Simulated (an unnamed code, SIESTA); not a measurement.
A SIESTA input for a self-consistent single point of CaF (P6_3mc, 4 atoms in the cell) (DFT, GGA PBEsol, numerical atomic orbitals DZP, PseudoDojo PBEsol standard norm-conserving potentials (rewritten from UPF to PSML)):

```
# files in the folder: Ca.psml F.psml (PseudoDojo PBEsol standard)
SystemName  CaF
SystemLabel siesta

NumberOfAtoms                4
NumberOfSpecies              2
%block ChemicalSpeciesLabel
  1 20 Ca
  2 9 F
%endblock ChemicalSpeciesLabel
LatticeConstant              1.0 Ang
%block LatticeVectors
     3.953220000    0.000000000    0.000000000
    -1.976610000    3.423589000    0.000000000
     0.000000000    0.000000000    6.436370000
%endblock LatticeVectors
AtomicCoordinatesFormat      Fractional
%block AtomicCoordinatesAndAtomicSpecies
     0.333333000    0.666667000    0.999880000  1
     0.666667000    0.333333000    0.499880000  1
     0.333333000    0.666667000    0.375120000  2
     0.666667000    0.333333000    0.875120000  2
%endblock AtomicCoordinatesAndAtomicSpecies

XC.functional                GGA
XC.authors                   PBEsol
PAO.BasisSize                DZP
PAO.EnergyShift              0.01 Ry
MeshCutoff                   400 Ry
%block kgrid.MonkhorstPack
   13   0   0  0.0
    0  13   0  0.0
    0   0   7  0.0
%endblock kgrid.MonkhorstPack
OccupationFunction           MP
OccupationMPOrder            0
ElectronicTemperature        0.136 eV

MaxSCFIterations             150
SCF.Mixer.Method             Broyden
SCF.Mixer.Weight             0.1
SCF.Mixer.History            6
SCF.DM.Tolerance             1.0E-04
Diag.ParallelOverK           true
WriteForces                  true
Charge.Mulliken              end
```

Question: Translate this input to the unnamed code.

Answer: One input that does it (others would too):

Unnamed-code input:
```yaml
# CaF
crystal:
  lattice:
    - [3.953220, 0.000000, 0.000000]
    - [-1.976610, 3.423589, 0.000000]
    - [0.000000, 0.000000, 6.436370]
  atoms:
    - { symbol: Ca, position: [0.333333, 0.666667, 0.999880] }
    - { symbol: Ca, position: [0.666667, 0.333333, 0.499880] }
    - { symbol: F, position: [0.333333, 0.666667, 0.375120] }
    - { symbol: F, position: [0.666667, 0.333333, 0.875120] }
kpoints:
  mp_grid: { grid: [13, 13, 7] }
hamiltonian:
  xc: pbesol
  pseudopotentials: { paw: { folder: ./paw }, kind: paw }
scf:
  occupations: { method: gaussian, width: 0.01 Ry }
output:
  forces: true
  eigenvalues: true
  stress: true
```

Basis, cutoffs, solver keys and any potentials are the target program's own. This input uses DFT, PBEsol, plane waves, PAW files made with PBE. The width in Ry is rounded to four decimals.

The starting cell comes from a database of computed structures (which also holds hypothetical and non-ambient phases and stackings), without a prior relaxation at this level.
